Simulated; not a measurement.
Start of a relaxation of hcp Zr (1 1 0) on silicon (1 1 0) (film strained to the substrate, started from cuts of the bulks and a machine-learned relaxation; slabs Si64 and Zr36, which can lie off the formulas), prepared with a machine-learned potential:

```
CELL_PARAMETERS angstrom
     15.47150     0.00000    -0.04395
      0.00000     5.47000    -0.02635
      0.89184     0.32251    24.01214
ATOMIC_POSITIONS crystal
  Si 0.30182 0.53881 0.10667
  Si 0.54971 0.50795 0.09177
  Si 0.79922 0.49812 0.08991
  Si 0.05962 0.48669 0.08698
  Si 0.42466 0.27544 0.11096
  Si 0.67792 0.24024 0.08979
  Si 0.92969 0.25235 0.08329
  Si 0.18150 0.24992 0.10770
  Si 0.38775 0.91972 0.06579
  Si 0.63211 0.08300 0.00529
  Si 0.96966 0.99505 0.00894
  Si 0.22605 0.89180 0.06448
  Si 0.50149 0.75957 0.01206
  Si 0.83827 0.71869 0.01048
  Si 0.13874 0.66043 0.00720
  Si 0.30779 0.18947 0.00965
  Si 0.04452 0.50617 0.25870
  Si 0.29435 0.49997 0.26951
  Si 0.54587 0.50159 0.25930
  Si 0.79678 0.50248 0.25330
  Si 0.16823 0.25540 0.26703
  Si 0.42034 0.25335 0.26846
  Si 0.67107 0.25159 0.25464
  Si 0.92155 0.25167 0.25435
  Si 0.17224 0.00347 0.18840
  Si 0.42442 0.00699 0.18920
  Si 0.67426 0.00081 0.17366
  Si 0.92594 0.00228 0.17054
  Si 0.29847 0.75885 0.19085
  Si 0.54908 0.75330 0.17756
  Si 0.80012 0.75229 0.17191
  Si 0.04980 0.74923 0.17428
  Si 0.78833 0.51391 0.41380
  Si 0.03539 0.51207 0.42421
  Si 0.28806 0.48933 0.43239
  Si 0.53809 0.48648 0.41974
  Si 0.91182 0.26510 0.42033
  Si 0.15996 0.25497 0.42739
  Si 0.41360 0.23064 0.42957
  Si 0.66467 0.25171 0.41471
  Si 0.91707 0.00951 0.33771
  Si 0.16552 0.00202 0.34723
  Si 0.41627 0.99373 0.34779
  Si 0.66703 0.99980 0.33536
  Si 0.04041 0.75575 0.34127
  Si 0.29048 0.74645 0.35019
  Si 0.54197 0.74684 0.34028
  Si 0.79320 0.75660 0.33310
  Si 0.58197 0.32038 0.56210
  Si 0.73252 0.44597 0.53787
  Si 0.96945 0.59243 0.58850
  Si 0.30951 0.46218 0.59561
  Si 0.63555 0.93746 0.60943
  Si 0.84832 0.31082 0.58987
  Si 0.18183 0.19041 0.58805
  Si 0.43764 0.20994 0.58589
  Si 0.65469 0.02145 0.50053
  Si 0.90287 0.04537 0.50705
  Si 0.15296 0.99351 0.50681
  Si 0.41457 0.94630 0.51229
  Si 0.78203 0.79384 0.48968
  Si 0.02586 0.76651 0.50676
  Si 0.28287 0.72817 0.51836
  Si 0.54613 0.70872 0.50210
  Zr 0.31324 0.95013 0.63351
  Zr 0.68253 0.41360 0.64575
  Zr 0.00931 0.10766 0.60256
  Zr 0.14423 0.66734 0.60495
  Zr 0.48432 0.68383 0.61039
  Zr 0.81246 0.82485 0.60581
  Zr 0.33298 0.48355 0.70449
  Zr 0.67568 0.88600 0.71490
  Zr 0.99382 0.63231 0.69588
  Zr 0.15010 0.18946 0.69718
  Zr 0.50643 0.17222 0.68600
  Zr 0.85091 0.21715 0.70024
  Zr 0.32981 0.02774 0.76671
  Zr 0.66478 0.34727 0.77395
  Zr 0.99695 0.08307 0.76762
  Zr 0.16519 0.69422 0.75747
  Zr 0.49962 0.68370 0.75635
  Zr 0.83131 0.69681 0.76481
  Zr 0.33129 0.59046 0.83690
  Zr 0.65907 0.79687 0.84206
  Zr 0.99271 0.55592 0.83257
  Zr 0.16149 0.19330 0.83335
  Zr 0.49007 0.20201 0.82851
  Zr 0.82227 0.18297 0.83742
  Zr 0.32254 0.12594 0.90014
  Zr 0.64583 0.26489 0.90204
  Zr 0.98533 0.03743 0.89903
  Zr 0.15850 0.68121 0.89610
  Zr 0.49465 0.72553 0.90215
  Zr 0.81774 0.67209 0.90170
  Zr 0.31708 0.66676 0.98079
  Zr 0.66681 0.60968 0.00057
  Zr 0.98426 0.50862 0.97631
  Zr 0.14388 0.16176 0.98314
  Zr 0.47549 0.25974 0.98867
  Zr 0.80691 0.18987 0.98912
```

Method: PBE (plane waves to 420 eV, PAW). Spin–orbit coupling is left out; the runs are not spin-polarised. Its k-point mesh 2×5×1, Fermi–Dirac width 0.05 eV.

Held fixed: cell quantities a, b, gamma; free forces relaxed under 0.04 eV/Å.

Problem. What does it relax into, and how much energy is released?

Solution. The energy falls by 7.553 eV, and the end has space group P1.

```
CELL_PARAMETERS angstrom
     15.46932     0.00115     0.26300
     -0.00008     5.47004    -0.01453
      1.36930     0.37635    24.41955
ATOMIC_POSITIONS crystal
  Si 0.32368 0.48896 0.10378
  Si 0.57046 0.47771 0.10327
  Si 0.81477 0.48628 0.10865
  Si 0.08233 0.48483 0.09546
  Si 0.44554 0.21903 0.10382
  Si 0.69120 0.20670 0.10149
  Si 0.94850 0.24878 0.09744
  Si 0.20413 0.21772 0.10739
  Si 0.47269 0.91122 0.03314
  Si 0.62202 0.38489 0.01169
  Si 0.97175 0.02827 0.01519
  Si 0.27674 0.87375 0.06259
  Si 0.53940 0.67550 0.95045
  Si 0.83536 0.78503 0.03499
  Si 0.17387 0.62177 0.01328
  Si 0.35550 0.13386 0.98944
  Si 0.05619 0.47391 0.25990
  Si 0.30567 0.46767 0.26480
  Si 0.55562 0.47398 0.26121
  Si 0.80771 0.46626 0.26136
  Si 0.17993 0.22098 0.26508
  Si 0.43079 0.22224 0.26468
  Si 0.68081 0.22430 0.26158
  Si 0.93309 0.21821 0.25975
  Si 0.19152 0.97102 0.18718
  Si 0.43799 0.98311 0.18545
  Si 0.68977 0.97303 0.18305
  Si 0.94340 0.98142 0.17802
  Si 0.31660 0.72183 0.18602
  Si 0.56299 0.73209 0.18203
  Si 0.81603 0.73456 0.18516
  Si 0.06807 0.72496 0.17841
  Si 0.79032 0.46380 0.41672
  Si 0.03235 0.45712 0.42106
  Si 0.28452 0.45493 0.42231
  Si 0.54309 0.46712 0.41858
  Si 0.91065 0.19931 0.42138
  Si 0.15625 0.20608 0.42456
  Si 0.41637 0.22502 0.41922
  Si 0.66622 0.21146 0.42178
  Si 0.92270 0.96549 0.33992
  Si 0.16994 0.96548 0.34430
  Si 0.42173 0.96407 0.34272
  Si 0.67385 0.97107 0.34131
  Si 0.04615 0.71231 0.34115
  Si 0.29539 0.71550 0.34344
  Si 0.54881 0.72241 0.34015
  Si 0.79836 0.71893 0.33863
  Si 0.56592 0.33584 0.56301
  Si 0.73574 0.39248 0.55850
  Si 0.93987 0.88810 0.62798
  Si 0.26649 0.49093 0.57496
  Si 0.59945 0.89021 0.62914
  Si 0.80010 0.64093 0.69157
  Si 0.06710 0.12829 0.57726
  Si 0.39577 0.23178 0.57268
  Si 0.64762 0.01880 0.51064
  Si 0.91113 0.99348 0.50934
  Si 0.14172 0.92944 0.50180
  Si 0.41234 0.95949 0.49526
  Si 0.78710 0.70080 0.49603
  Si 0.01443 0.66602 0.50568
  Si 0.28178 0.73236 0.49627
  Si 0.54408 0.70049 0.49908
  Zr 0.23865 0.99422 0.60300
  Zr 0.65554 0.40934 0.65728
  Zr 0.90746 0.39424 0.59166
  Zr 0.09467 0.60730 0.60829
  Zr 0.43848 0.70522 0.59644
  Zr 0.77048 0.91189 0.59217
  Zr 0.29947 0.49213 0.68035
  Zr 0.65606 0.91606 0.73331
  Zr 0.96827 0.60582 0.72071
  Zr 0.07543 0.12301 0.68492
  Zr 0.46996 0.17614 0.66638
  Zr 0.84522 0.14258 0.71108
  Zr 0.31049 0.98809 0.73237
  Zr 0.67553 0.39566 0.78337
  Zr 0.98677 0.08584 0.79200
  Zr 0.14492 0.66483 0.74483
  Zr 0.48592 0.66241 0.72383
  Zr 0.82061 0.74299 0.80307
  Zr 0.31482 0.54250 0.80449
  Zr 0.66167 0.93174 0.86843
  Zr 0.01081 0.59540 0.85159
  Zr 0.16871 0.15545 0.81475
  Zr 0.48195 0.16463 0.79300
  Zr 0.85411 0.28359 0.86966
  Zr 0.32291 0.06891 0.88163
  Zr 0.68643 0.43631 0.90970
  Zr 0.03183 0.09472 0.91091
  Zr 0.17754 0.62367 0.90272
  Zr 0.48098 0.66280 0.85288
  Zr 0.84495 0.79969 0.92652
  Zr 0.35293 0.62747 0.97249
  Zr 0.66229 0.89378 0.00840
  Zr 0.00644 0.55539 0.98662
  Zr 0.18089 0.11737 0.98803
  Zr 0.50428 0.16904 0.93044
  Zr 0.81439 0.29739 0.00821
```
